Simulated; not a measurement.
Consider MoN in the rock salt structure (space group Fm-3m, No. 225; a = 4.294 Å; a model cell, its experimental status unchecked; relaxed with 0.1 eV smearing). Axes: x, y, z lie along the cube axes.

Structures relaxed with Kohn–Sham DFT with the PBEsol functional, run with PAW and 420 eV plane waves, no SOC.

Base:

Simulated powder pattern, Mo Kα, λ = 0.71073 Å (kinematic, ideal powder, no thermal factors, no anomalous dispersion; the 8 strongest lines at most, above 2 %, up to 2θ = 40°):

```json
[
 {"2θ (°)": "16.48", "I/Imax (%)": "100", "hkl": "(111)"},
 {"2θ (°)": "19.06", "I/Imax (%)": "86", "hkl": "(200)"},
 {"2θ (°)": "27.08", "I/Imax (%)": "60", "hkl": "(220)"},
 {"2θ (°)": "31.86", "I/Imax (%)": "47", "hkl": "(311)"},
 {"2θ (°)": "33.32", "I/Imax (%)": "20", "hkl": "(222)"},
 {"2θ (°)": "38.66", "I/Imax (%)": "9.3", "hkl": "(400)"}
]
```

The change: biaxial strain −1.23 %, plane normal [001], relaxed out of plane (Cartesian); in-plane vectors clamped, the third vector and the atoms free.

After the change:

Simulated powder pattern, Mo Kα, λ = 0.71073 Å (kinematic, ideal powder, no thermal factors, no anomalous dispersion; the 8 strongest lines at most, above 2 %, up to 2θ = 40°):

| 2θ (°) | I/Imax (%) | hkl |
|---|---|---|
| 16.57 | 100 | (111) |
| 18.89 | 30 | (002) |
| 19.29 | 56 | (200) |
| 27.13 | 40 | (202) |
| 27.42 | 19 | (220) |
| 31.70 | 16 | (113) |
| 32.21 | 31 | (311) |
| 33.51 | 20 | (222) |

The indices refer to the base's conventional cell; one index is shown for lines that coincide. The space group is now I4/mmm (No. 139).

Whether these cells are dynamically stable was not tested. The final runs are not spin-polarised.
